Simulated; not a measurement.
Structure of amorphous In28O42 (periodic cell):

```xyz
70
Lattice="9.4422 -0.1409 0.0623 -0.1409 10.5112 -0.1877 0.0623 -0.1877 10.3397" Properties=species:S:1:pos:R:3 pbc="T T T"
In     1.5596     7.4659     4.5257
In     4.5908     4.9255     3.2378
In     0.8656     1.2906     1.4307
In     4.5299     1.3368     1.8208
In     9.1557     6.3814     7.0331
In     8.6929     2.5287     6.0387
In     4.0609     9.7536     6.5215
In     7.4445     6.6146     3.6804
In     2.3183     3.8688     6.3384
In     0.5969     8.2801     1.0252
In     2.1986     0.9096     4.6885
In     7.3611     2.7543     2.7331
In     8.3563     9.8410     5.0917
In     3.7748     4.4806     9.7955
In     4.2055     6.3879     6.1514
In     2.3047     7.9505     8.6223
In     9.2470     9.9191     8.3159
In     1.1633     4.9031     1.8187
In     6.3580     4.2756     7.8471
In     6.3838     1.2214     9.3389
In     2.8200     1.3818     8.6041
In     5.5370     1.8199     5.4414
In     0.1497     3.4435     9.1255
In     4.9296     8.7650     3.6349
In     4.0583     7.8776     0.7698
In     6.6323     8.0420     8.3035
In     7.0682     9.4448     1.1276
In     7.2357     5.8498     0.4495
O      5.0216     9.7281     1.7372
O      1.7790     6.9425     6.7982
O      9.1264     6.3713     4.9014
O      9.2960     5.0873     0.1854
O      1.0982     2.7020     4.9162
O      0.9318     9.5898     4.4255
O      9.2616     0.6302     6.7978
O      8.1845     8.4810     6.8779
O     -0.0163     3.1046     2.0271
O      6.7704     3.4481     5.9947
O      3.5236     8.1464     5.0645
O      3.0147     6.3947     9.8538
O      4.3715     0.1410     4.7255
O      4.2721     4.7279     7.4785
O      4.3698     1.5277    10.0160
O      8.0718     7.4084     1.6821
O      2.3094     9.9404     7.6981
O      0.2584     4.3170     7.0945
O      7.2880     9.8739     9.3284
O      5.8532     4.3251     9.9347
O      4.7030     6.9665     2.4990
O      3.3064     1.9203     6.4453
O      7.5934     1.3433     4.4741
O      5.7843     5.9861     4.8263
O      0.8207     1.2560     9.6340
O      4.6421     7.9967     7.5969
O      0.2274     8.1682     9.1817
O      6.0465     7.7174    -0.0472
O      7.4713     6.0293     8.2377
O      6.9145     4.8603     2.4341
O      2.9809     5.2016     4.7815
O      5.7138     0.5988     7.3098
O      5.1849     2.7635     3.4098
O      7.7019     2.6440     8.5494
O      2.4371     9.1299     0.2946
O      2.5794     1.1403     2.5683
O      2.2600     3.4152     8.7628
O      6.9951     8.7470     3.9371
O      9.0471     9.9711     1.6138
O      6.6635     1.4156     1.2226
O      1.4377     6.9001     2.4481
O      3.1763     4.3276     1.5622
```

Level of theory: PBE, scalar-relativistic without spin-orbit coupling (plane waves to 420 eV, PAW).

It comes from a melt-quench run on a machine-learned potential (CHGNet), relaxed afterwards by DFT. O atoms were pushed apart under 1.9 Å during the dynamics, to hinder bonds among them. The hot cell started wider than the set density and was brought back towards it in steps. It is the lowest in DFT energy of 2 quenches. It is a model cell: composition and starting density were chosen by hand, and all elements were melted together. No dispersion term was used. A short ab initio anneal came between quench and relaxation. Its density started from a set value of 6.29 and ended at 6.29 g/cm³. The quench (nominally 130 K/ps over its main leg) was far faster than any real one, so the model tends to hold more defects than a real film. Values belong to this one cell and scatter from quench to quench. The volume was held where the preparation left it and the shape relaxed, at a PBE pressure of -1.5 GPa (tension). Stress components on the final sampling reach 1.5 GPa.

Bonds are counted up to In-In 3.12 Å, In-O 2.76 Å, O-O 1.58 Å. Two cations that share two anions don't count as bonded, nor two that share one unless they lie closer than In-In 3.04 Å.

### Question
Give the coordination numbers, mean bond lengths and angles.

### Answer

```json
{
  "Mean coordination of In by anions": "5.29 (2 with 4, 16 with 5, 10 with 6)",
  "Mean coordination of O": "3.52 (20 with 3, 22 with 4)",
  "Mean In-O bond": "2.206 Å (spread 0.121 Å, 148 counted)",
  "Bond angle at In": "mean 105.2°, spread 27.2°",
  "Bond angle at O": "mean 110.6°, spread 15.4°"
}
```

### Question
List the pairs of like atoms that count as bonded by the rules above.

### Answer
There are none by these rules.
